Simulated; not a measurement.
A structure of (AlN)1/(TiN)7 rock salt (110) superlattice on MgO (AlN held in this type, which need not be the stable form) off equilibrium:

```yaml
crystal:
  lattice:
    - [3.00776, 0.00000, 0.00000]
    - [0.00000, 4.25361, 0.00000]
    - [0.00000, 0.00000, 11.92276]
  atoms:
    - { symbol: Al, position: [0.00000, 0.00000, 0.00000] }
    - { symbol: N, position: [0.00000, 0.50000, 0.00000] }
    - { symbol: Ti, position: [0.50000, 0.50000, 0.12159] }
    - { symbol: N, position: [0.50000, 0.00000, 0.12159] }
    - { symbol: Ti, position: [0.00000, 0.00000, 0.24773] }
    - { symbol: N, position: [0.00000, 0.50000, 0.24773] }
    - { symbol: Ti, position: [0.50000, 0.50000, 0.37386] }
    - { symbol: N, position: [0.50000, 0.00000, 0.37386] }
    - { symbol: Ti, position: [0.00000, 0.00000, 0.50000] }
    - { symbol: N, position: [0.00000, 0.50000, 0.50000] }
    - { symbol: Ti, position: [0.50000, 0.50000, 0.62614] }
    - { symbol: N, position: [0.50000, 0.00000, 0.62614] }
    - { symbol: Ti, position: [0.00000, 0.00000, 0.75227] }
    - { symbol: N, position: [0.00000, 0.50000, 0.75227] }
    - { symbol: Ti, position: [0.50000, 0.50000, 0.87841] }
    - { symbol: N, position: [0.50000, 0.00000, 0.87841] }
```

Calculation: PBE (plane waves to 420 eV, PAW). Spin–orbit coupling is left out; the runs are not spin-polarised. Its k-point mesh 12×9×3, Fermi–Dirac width 0.05 eV.

Problem. What forces act on the atoms (eV/Å, in the order given), and what is the pressure?

Solution. 
```json
[
 {"atom": "Al1", "Fx": "0.000", "Fy": "0.000", "Fz": "0.000"},
 {"atom": "N2", "Fx": "0.000", "Fy": "0.000", "Fz": "0.000"},
 {"atom": "Ti3", "Fx": "0.000", "Fy": "0.000", "Fz": "1.251"},
 {"atom": "N4", "Fx": "0.000", "Fy": "0.000", "Fz": "-1.573"},
 {"atom": "Ti5", "Fx": "0.000", "Fy": "0.000", "Fz": "0.914"},
 {"atom": "N6", "Fx": "0.000", "Fy": "0.000", "Fz": "0.085"},
 {"atom": "Ti7", "Fx": "0.000", "Fy": "0.000", "Fz": "-0.307"},
 {"atom": "N8", "Fx": "0.000", "Fy": "0.000", "Fz": "-0.065"},
 {"atom": "Ti9", "Fx": "0.000", "Fy": "0.000", "Fz": "0.000"},
 {"atom": "N10", "Fx": "0.000", "Fy": "0.000", "Fz": "0.000"},
 {"atom": "Ti11", "Fx": "0.000", "Fy": "0.000", "Fz": "0.307"},
 {"atom": "N12", "Fx": "0.000", "Fy": "0.000", "Fz": "0.065"},
 {"atom": "Ti13", "Fx": "0.000", "Fy": "0.000", "Fz": "-0.914"},
 {"atom": "N14", "Fx": "0.000", "Fy": "0.000", "Fz": "-0.085"},
 {"atom": "Ti15", "Fx": "0.000", "Fy": "0.000", "Fz": "-1.251"},
 {"atom": "N16", "Fx": "0.000", "Fy": "0.000", "Fz": "1.573"}
]
```

Pressure: -1.61 GPa.
